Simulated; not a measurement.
Start from ZnSnP2 in the chalcopyrite structure (space group I-42d, No. 122; a = 5.622 Å, c = 11.282 Å). Axes: x, y, z lie along a, b, c of the conventional cell.

The values are results of Kohn–Sham DFT with the PBEsol functional, run with PAW and 420 eV plane waves, no spin-orbit coupling, earlier PAW set, not measurements.

Perturbation: a pure shear with ε_xz = ε_zx = 0.0071; the atoms relax in the strained cell.

Q: Predict the stress tensor and what it implies for the stiffness.

A: Stress of the strained cell less that of the base (GPa, compression positive):
```
   0.01    0.00   -0.76
   0.00    0.00    0.00
  -0.76    0.00    0.01
```

Then −Δσ/γ with γ = 2ε = 0.0142 gives relaxed-ion elastic constants: C55 ≈ 54 GPa.

No phonon test of stability was made.
